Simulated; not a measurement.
```xyz
5
Lattice="6.0851 0.0000 0.0000 0.0000 5.6902 0.0000 0.0000 0.0000 5.6902" Properties=species:S:1:pos:R:3 pbc="T T T"
Cs     0.0000     0.0000     0.0000
Pb     3.0425     2.8451     2.8451
Cl     0.0000     2.8451     2.8451
Cl     3.0425     2.8451     0.0000
Cl     3.0425     0.0000     2.8451
```

A single point on CsPbCl3 with a change (uniaxial stress, 2 GPa tension along x), its geometry relaxed with PBE.

The values are results of PBE/PAW, spin-orbit coupling included, earlier PAW set, not measurements. k-mesh 6×6×6 (Γ-centred); smearing 0.05 eV (Fermi–Dirac).

Predict the electron mass, hole mass and band gap.


```json
{
 "electron_mass": "0.21 mₑ (at A)",
 "hole_mass": "0.28 mₑ along x, 0.17 mₑ across (at A)",
 "band_gap": "1.07 eV"
}
```

Single points use the geometry relaxed with PBE. Load acts through the strain it causes; cell and atoms are relaxed under it. Masses are band curvatures over ±0.01 Å⁻¹ around the edge. Beyond what the load breaks, stability against distortions was not tested. The cell was made from CsPbCl$_{3}$ in the cubic perovskite structure (space group Pm-3m, No. 221) by this change: uniaxial stress, 2 GPa tension along x. Many cubic perovskites are stable only at high temperature; tilts and polar distortions were not tested. This is not the structure that CsPbCl3 has at room temperature and ambient pressure.
